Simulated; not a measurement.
# Response to strain in ScCuO2

Base system: ScCuO$_{2}$ (space group P6_3/mmc, No. 194; a = 3.203 Å, c = 11.284 Å).

Strains are applied to the cell and any free atomic positions relax.

Computed with PBEsol, no SOC.

Notes on the quantities. energy relative to the base: free energy F.

```csv
isotropic strain (%),energy relative to the base (meV/atom)
-3,54.9
-2.25,?
-1.5,13.0
-0.75,3.2
0,0.0
```

Task: Fit ΔE = Aε² + Bε³ (ε in %) to the rows shown and predict the withheld row.

Result: Least squares on the printed values gives A = 5.47 and B = -0.21 meV/atom (largest residual 0.0 meV/atom); this predicts 30.1 meV/atom, and the run gives 30.1 meV/atom, in agreement.

Whether these cells are dynamically stable was not tested. No Hubbard U is applied. All final runs are without spin polarisation.
